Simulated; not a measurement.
## Response to strain in TiC

Consider TiC in the rock salt structure (space group Fm-3m, No. 225; a = 4.333 Å; relaxed with 0.1 eV smearing). Axes: x, y, z lie along the cube axes.

Strains are applied to the cell and any free atomic positions relax; under biaxial strain the out-of-plane vector relaxes too.

Method: PBE/PAW, without spin-orbit coupling.

Notes on the quantities. pressure: mean of the normal stresses, compression positive; energy relative to the base: free energy F.

```json
[
 {"change": "base", "space group": "Fm-3m (No. 225)", "pressure": "0.0 GPa", "shortest interatomic distance": "2.167 Å", "energy relative to the base": "0 meV/atom"},
 {"change": "biaxial strain −2.89 %, plane normal [001], relaxed out of plane", "space group": "I4/mmm (No. 139)", "pressure": "13.1 GPa", "shortest interatomic distance": "2.104 Å", "energy relative to the base": "+34 meV/atom"},
 {"change": "biaxial strain +2.22 %, plane normal [110], relaxed out of plane", "space group": "Immm (No. 71)", "pressure": "-7.4 GPa", "shortest interatomic distance": "2.178 Å", "energy relative to the base": "+16 meV/atom"},
 {"change": "biaxial strain +0.80 %, plane normal [111], relaxed out of plane", "space group": "R-3m (No. 166)", "pressure": "-2.8 GPa", "shortest interatomic distance": "2.175 Å", "energy relative to the base": "+2.1 meV/atom"},
 {"change": "isotropic strain +1.67 %", "space group": "Fm-3m (No. 225)", "pressure": "-11.3 GPa", "shortest interatomic distance": "2.203 Å", "energy relative to the base": "+19 meV/atom"},
 {"change": "isotropic strain +5.07 %", "space group": "Fm-3m (No. 225)", "pressure": "-27.5 GPa", "shortest interatomic distance": "2.276 Å", "energy relative to the base": "+158 meV/atom"},
 {"change": "uniaxial strain ε_yy = +5.21 %", "space group": "I4/mmm (No. 139)", "pressure": "…", "shortest interatomic distance": "2.167 Å", "energy relative to the base": "…"},
 {"change": "uniaxial strain ε_zz = −4.51 %", "space group": "I4/mmm (No. 139)", "pressure": "13.8 GPa", "shortest interatomic distance": "2.069 Å", "energy relative to the base": "+39 meV/atom"},
 {"change": "uniaxial strain ε_zz = +5.53 %", "space group": "I4/mmm (No. 139)", "pressure": "-10.9 GPa", "shortest interatomic distance": "2.167 Å", "energy relative to the base": "+40 meV/atom"},
 {"change": "tensor shear ε_xz = −0.98 %", "space group": "Immm (No. 71)", "pressure": "0.0 GPa", "shortest interatomic distance": "2.167 Å", "energy relative to the base": "+2.1 meV/atom"}
]
```

Task: Complete the table.

Result: 
- uniaxial strain ε_yy = +5.21 %, pressure: -10.4 GPa
- uniaxial strain ε_yy = +5.21 %, energy relative to the base: +36 meV/atom

A biaxial case was relaxed in a doubled cell and then solved in the primitive one. No phonon test of stability was made. The base started in Pnma and relaxed to Fm-3m at this level. The final runs are not spin-polarised.
